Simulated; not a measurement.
## PbSe, response to strain

The reference is PbSe in the rock salt structure (space group Fm-3m, No. 225).

```xyz
2
Lattice="0.0000 3.1088 3.1088 3.1088 0.0000 3.1088 3.1088 3.1088 0.0000" Properties=species:S:1:pos:R:3 pbc="T T T"
Se     0.0000     0.0000     0.0000
Pb     3.1088     3.1088     3.1088
```

Cartesian axes are those of the cell as printed.

Strains are applied to the cell and any free atomic positions relax; under biaxial strain the out-of-plane vector relaxes too.

The values are results of PBE/PAW, no spin-orbit coupling, earlier PAW set, not measurements.

Candidates:
(a) uniaxial strain ε_zz = −4.93 %
(b) uniaxial strain ε_xx = +1.00 %
(c) biaxial strain +3.29 %, plane normal [111], relaxed out of plane
(d) strain tensor (xx, yy, zz, yz, xz, xy) = (+0.09, −0.95, −0.35, +1.18, −1.78, +0.38) %

Base values:

The band gap is 0.44 eV.

Problem. Order them by band gap, lowest first.

Solution. (d) strain tensor (xx, yy, zz, yz, xz, xy) = (+0.09, −0.95, −0.35, +1.18, −1.78, +0.38) % (0.15 eV), (c) biaxial strain +3.29 %, plane normal [111], relaxed out of plane (0.17 eV), (a) uniaxial strain ε_zz = −4.93 % (0.20 eV), (b) uniaxial strain ε_xx = +1.00 % (0.47 eV)

Spin-orbit coupling, missing from the scalar runs, can matter with Pb. No phonon test of stability was made. A zero or small gap of PbSe under uniaxial strain ε_zz = −4.93 %, PbSe under biaxial strain +3.29 %, plane normal [111], relaxed out of plane and PbSe under strain tensor (xx, yy, zz, yz, xz, xy) = (+0.09, −0.95, −0.35, +1.18, −1.78, +0.38) % can be the functional's error rather than a property of the material.
